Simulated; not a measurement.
Cell and atoms of liquid or glassy (it is in mid-quench) tantalum oxide (Ta16O39): The frame is taken from the quench, at a set temperature of 1885 K (mean kinetic temperature of the ramp that ends there 1885 K), run with the CHGNet potential and a short-range wall. O atoms were pushed apart under 1.9 Å during the dynamics, to hinder bonds among them. The volume is set by the preparation, not predicted. It is a model cell: composition and starting density were chosen by hand, and all elements were melted together. Formal charges leave 2 electrons over. Levels lie close to the Fermi energy in this frame, and no moments were tried. The stretch lasted under a few ps.

```xyz
55
Lattice="9.1726 0.0000 0.0000 0.0000 9.1726 0.0000 0.0000 0.0000 9.1726" Properties=species:S:1:pos:R:3 pbc="T T T"
Ta     7.6942     1.3434     6.7066
Ta     0.0314     2.5492     3.9722
Ta     5.5333     1.3962     3.9493
Ta     7.5246     4.6688     6.2608
Ta     2.1080     8.0705     0.7421
Ta     6.8876     5.1563     2.4196
Ta     2.1123     0.6501     5.6407
Ta     7.9699     7.1911     8.2534
Ta     8.2578     8.8727     2.7758
Ta     2.7514     1.8447     8.4422
Ta     3.1969     3.9387     5.1029
Ta     1.1968     6.4531     3.8132
Ta     4.4864     6.5494     7.3183
Ta     4.4559     7.5746     3.6748
Ta     0.6999     4.8286     0.6251
Ta     5.6101     2.2144     0.3492
O      1.9990     0.7635     0.6188
O      1.2491     3.1620     0.0719
O      0.3788     1.0877     5.7291
O      8.0901     6.6251     6.2741
O      4.9996     7.2416     5.7652
O      6.0533     6.9741     8.4430
O      7.2031     1.8277     8.2591
O      4.6747     3.1713     4.2569
O      1.8450     5.7491     1.9934
O      3.2916     6.1191     4.0979
O      5.9999     4.0159     1.2168
O      0.8708     7.0108     8.8633
O      2.9298     2.3394     6.2848
O      3.8842     3.1297     0.2399
O      3.5491     7.8053     1.9901
O      5.8221     4.8958     7.0631
O      8.5353     2.9239     5.9094
O      2.1187     2.5313     4.2375
O      8.5426     8.6612     7.3828
O      3.2371     5.1400     6.6284
O      7.4572     9.0442     1.1537
O      7.9938     5.9109     0.9101
O      5.8589     1.9211     2.1531
O      1.1579     4.7706     4.6966
O      2.5788     0.2929     7.3156
O      6.0365     8.7403     3.2327
O      2.0205     7.8035     4.8643
O      5.6034     6.3401     2.5339
O      3.4367     7.2143     8.7274
O      7.5913     1.2825     4.2535
O      8.6924     5.0247     8.0828
O      0.9096     8.1555     2.2973
O      3.8690     0.4349     4.5247
O      4.5077     1.0222     8.5235
O      5.9146     2.0981     6.0130
O      8.8972     3.8635     1.9754
O      8.5303     6.5772     3.5958
O      0.4106     1.0927     3.0743
O      7.0491     4.1899     4.2931
```

These are PBE, scalar-relativistic without spin-orbit coupling (plane waves to 420 eV, PAW) values and carry that method's errors. Sampling: the zone centre alone; Fermi-Dirac width 0.1 eV; no spin polarisation. One k-point is coarse where levels lie close to the Fermi energy, as here: forces can move by some tenths of an eV/Å on a denser mesh.

Problem. What static pressure (without the ions' kinetic part) does the frame have on this sampling and cutoff?

Solution. -0.45 GPa

Problem. Give the DFT forces beside those of the CHGNet potential, and the mean absolute difference of the components.

Solution. 
```tsv
atom	Fx	Fy	Fz	Fx CHGNet	Fy CHGNet	Fz CHGNet
Ta1	-0.24	-2.36	-6.26	-0.58	-2.29	-6.62
Ta2	0.11	5.47	1.40	0.54	5.45	1.61
Ta3	0.75	1.59	3.04	0.28	1.83	3.61
Ta4	-0.69	3.06	0.82	-0.90	3.15	0.78
Ta5	0.57	-2.17	0.37	0.50	-2.18	0.01
Ta6	3.66	-3.04	-1.90	4.24	-3.43	-1.88
Ta7	2.89	-1.51	-4.68	2.89	-1.58	-4.47
Ta8	0.29	-4.65	-0.15	0.11	-5.17	0.48
Ta9	-1.65	-1.81	-1.07	-1.27	-1.79	-0.73
Ta10	0.63	4.12	1.37	-0.22	3.74	1.39
Ta11	-1.58	1.44	-0.52	-1.24	1.89	0.10
Ta12	1.94	-0.62	-1.57	2.06	-0.60	-1.70
Ta13	1.17	-3.50	2.02	0.52	-3.07	2.16
Ta14	-1.40	-0.31	-0.67	-1.90	-0.83	-0.31
Ta15	-2.77	0.90	0.42	-2.33	1.16	0.13
Ta16	0.18	2.48	-0.22	-0.13	2.18	-0.34
O17	-0.15	-0.30	-0.01	-0.02	0.03	-0.11
O18	1.77	-0.43	-1.84	1.74	-0.64	-1.86
O19	-0.83	-1.21	-0.39	-1.33	-0.54	-0.38
O20	-1.47	-2.81	0.62	-1.59	-3.46	0.65
O21	-0.14	2.17	-2.81	0.24	2.34	-3.22
O22	1.31	0.91	-0.58	1.34	0.94	-0.52
O23	-1.65	2.24	6.14	-1.57	2.43	6.70
O24	-1.25	0.61	-0.55	-0.93	0.42	-0.95
O25	-1.36	-0.39	-0.80	-1.34	-0.34	-0.65
O26	2.18	-2.89	-0.33	2.26	-2.47	-0.36
O27	1.19	0.94	-0.06	1.19	1.28	-0.13
O28	-0.76	-0.11	0.88	-0.70	-0.08	0.92
O29	0.66	1.74	3.50	0.51	1.48	3.08
O30	0.13	-0.31	-0.60	0.46	-0.34	-0.58
O31	0.24	1.20	1.73	0.51	1.21	1.86
O32	1.44	-0.63	-1.00	1.71	-0.75	-1.12
O33	-0.42	3.05	1.29	-0.23	2.68	1.01
O34	-2.69	-0.71	-1.36	-3.40	-1.13	-1.67
O35	-1.16	4.11	-0.21	-0.83	4.87	-0.41
O36	0.67	-0.16	0.23	0.63	-0.61	-0.03
O37	1.99	-0.28	0.91	1.94	-0.34	0.60
O38	-0.16	1.05	1.66	-0.18	1.18	1.79
O39	-0.68	-1.80	1.08	-0.53	-1.87	1.21
O40	-0.01	-0.77	0.07	0.02	-1.19	0.19
O41	-0.83	-3.24	0.90	-0.79	-3.25	1.11
O42	0.61	-0.40	1.60	0.53	-0.15	1.43
O43	-1.61	3.09	1.22	-1.22	3.41	1.45
O44	-1.92	1.98	1.75	-2.36	2.31	1.52
O45	-0.60	0.59	-0.56	-0.59	0.58	-0.53
O46	-0.89	-1.13	-1.09	-0.91	-0.79	-1.00
O47	-0.58	-0.74	-1.60	-0.60	-0.59	-2.10
O48	-0.99	-0.81	0.12	-1.33	-1.00	0.18
O49	1.28	-0.81	-1.20	1.54	-0.72	-1.35
O50	0.64	-0.89	0.47	1.14	-0.91	0.52
O51	2.09	-2.80	-0.46	2.68	-2.99	-0.72
O52	-0.29	-0.60	2.51	-0.62	-0.88	2.91
O53	-2.11	1.43	-0.77	-2.63	1.47	-1.04
O54	1.05	-1.63	-2.51	1.06	-1.43	-2.44
O55	1.48	1.62	-0.42	1.61	1.41	-0.18
```
(forces in eV/Å)
Mean absolute difference 0.233 eV/Å against an r.m.s. DFT component of 1.80 eV/Å.
